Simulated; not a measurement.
Defect calculation: Te on the S site in monolayer 1H WS2

The numbers are results of PBE, PAW (plane waves to 420 eV), not measurements. Details: 48-site cell; 3×3×1 Γ-centred k-points; start: the S site; no spin–orbit coupling; energies good to tenths of an eV.

Neighbours after relaxation, in Å: of the Te atom: W 2.73, W 2.73, W 2.73.

```csv
charge,moment (μB),point group,largest move off a lattice site (Å)
0,not spin-polarised,C3v,0.48
```

Point groups are those of the whole cell at tolerances of 0.03 and 0.1 Å ("near" where only the looser one holds); none is given for unsettled states.

All states together cost about 23 core-minutes (a rough figure).
